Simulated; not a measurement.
Amorphous cells of Ga, O (some with H): the gap between the highest filled and lowest empty level at the zone centre, by PBE and by a single point of r2SCAN on the same geometry (PBE, scalar-relativistic without spin-orbit coupling (plane waves to 420 eV, PAW); r2SCAN at 500 eV). The networks come from melt-quench runs on the CHGNet potential at compositions and starting densities chosen by hand, with anions pushed apart in the CHGNet dynamics, and DFT then relaxed them. The cells are small and were quenched far faster than real films, so single cells scatter. Defect or tail levels can set these gaps. The rows are the first to finish with both values and no moments.

```tsv
cell	PBE gap x (eV)	r2SCAN gap y (eV)
A (Ga28O42, 4.95 g/cm3)	1.19	1.71
B (Ga28O42, 4.82 g/cm3)	1.50	1.96
C (Ga28O42, 4.80 g/cm3)	1.51	2.02
D (Ga28O42, 4.62 g/cm3)	1.52	withheld
E (Ga20O30, 4.66 g/cm3)	1.61	2.11
F (Ga24O35, 4.85 g/cm3)	2.38	2.43
G (Ga24O35, 4.75 g/cm3)	2.48	2.55
H (Ga24O36H2, 5.04 g/cm3)	2.49	2.53
```

Problem. Fit a straight line through the 7 full rows and predict the withheld value for D (Ga28O42, 4.62 g/cm3).

Solution. Means: x = 1.880, y = 2.187. Slope = Σ(Δx Δy) / Σ(Δx²) = 1.046 / 1.812 = 0.577; the r.m.s. residual is 0.049. Prediction: 2.187 + 0.577 × (1.52 − 1.880) = 1.98. The run gave 2.03, 0.05 above the line.
